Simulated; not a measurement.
Take PbSe in the rock salt structure (space group Fm-3m, No. 225; a = 6.218 Å) as the base. Axes: x, y, z lie along the cube axes.

All numbers come from plane-wave PAW DFT at the PBE level (unnamed code 420 eV), no spin-orbit coupling.

Base values:

| Item | Value |
|---|---|
| Valley order | L along ⟨111⟩ 0.43 eV; a point along ⟨110⟩, about 0.6 Å⁻¹ from Γ 1.22 eV |
| Volume per atom | 30.05 Å³ |

The change: compressive biaxial strain of 2.50 % in the plane normal to [001], as in epitaxy on a mismatched substrate; the out-of-plane cell vector and the atoms relax.

### Question
How does this affect the valley order?

### Answer
The valley order (the lowest conduction-band minima on the path, energy above the VBM, named in the base's zone) becomes L along [1-1-1] 0.27 eV; a point along [1-10], about 0.6 Å⁻¹ from Γ 1.12 eV (base: L along ⟨111⟩ 0.43 eV; a point along ⟨110⟩, about 0.6 Å⁻¹ from Γ 1.22 eV).

### Question
How does this affect the volume per atom?

### Answer
The volume per atom decreases by 1.33 Å³, from 30.05 Å³ to 28.72 Å³.

Spin-orbit coupling, missing from the scalar runs, can matter with Pb. The levels and masses belong to the bands next to the band gap. Whether these cells are dynamically stable was not tested.
